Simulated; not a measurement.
# A computed series for RbCl: thickness series

The reference is RbCl in the rock salt structure (space group Fm-3m, No. 225; a = 6.6978 Å). Axes: x, y, z lie along the cube axes.

Free-standing slabs (2 atom(s) a layer) normal to the z axis with 15 Å of vacuum; in-plane cell held at bulk.

The values are results of PBE, PAW, 420 eV (no spin-orbit coupling), not measurements.

Computed cases, in order: 1 layer; 2 layers; 3 layers; 4 layers; 5 layers; 6 layers; 7 layers.

Between which two neighbouring cases does the gap turn between direct and indirect?

Between 1 layer (4.44 eV, indirect, M → Γ) and 2 layers (4.70 eV, direct at Γ). The whole series: 1 layer: 4.44 eV, indirect, M → Γ; 2 layers: 4.70 eV, direct at Γ; 3 layers: 4.69 eV, direct at Γ; 4 layers: 4.70 eV, direct at Γ; 5 layers: 4.71 eV, direct at Γ; 6 layers: 4.71 eV, direct at Γ; 7 layers: 4.71 eV, direct at Γ.

Semilocal Kohn–Sham gaps tend to fall short of experiment. No phonon test of stability was made. k-point labels follow each cell's own Brillouin zone.
